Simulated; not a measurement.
Base system: a 16-atom supercell of BeTe in the zinc blende structure (space group F-43m, No. 216; a = 5.657 Å) at its relaxed geometry.

Method: r2SCAN, without spin-orbit coupling.

For the base:

- Pressure = 0.0 GPa

Perturbation: one Be atom is replaced by Sr, atoms relaxed at fixed cell, starting from a slightly rattled geometry.

Tabulated Pauling electronegativity and covalent radius: Be 1.57, 0.96 Å; Sr 0.95, 1.95 Å.

**Question.** How does this affect the pressure?

**Answer.** The pressure goes from zero to 9.0 GPa.

In so small a cell the defect repeats every few ångströms: this is an ordered compound, not a dilute defect. Seeded moments were not kept for Sr on a Be site. The defect cell is spin-polarised and ends with 0.0 μB.
